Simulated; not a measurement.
The reference is AlN in the rock salt structure (space group Fm-3m, No. 225; a = 4.071 Å; a model cell, its experimental status unchecked).

(Cell as relaxed with PBE.)

Levels (PAW): PBE (420 eV, scalar-relativistic without spin-orbit coupling); PBEsol (420 eV, no spin-orbit coupling).

Each level relaxes its own structure.

| base | PBE | PBEsol |
|---|---|---|
| volume per atom | 8.43 Å³ | 8.27 Å³ |
| lattice parameter a | 7.692 bohr | 7.644 bohr |
| band gap | 4.44 eV | 4.55 eV |

Now apply this change: electrons 1.0×10^21 cm⁻³, on a uniform background at fixed cell.

```tsv
quantity	PBE	PBEsol
shift of the gap caused by the change	0.00 eV	0.00 eV
Fermi level relative to the doped band's edge (positive inside the band; to 0.05 eV)	+0.40 eV	+0.35 eV
gap character	indirect, Γ → X	indirect, Γ → X
```

The two agree on the shift of the gap caused by the change and gap character. Neither level is exact; PBEsol is the comparison here, not a measurement.

Carriers are added with a uniform compensating background; total energy and stress of such cells depend on the potential's zero and are not compared; many-body gap narrowing is missing at this level. Whether these cells are dynamically stable was not tested. The base started in P3_121 and relaxed to Fm-3m at this level. This is not the structure that AlN has at room temperature and ambient pressure.
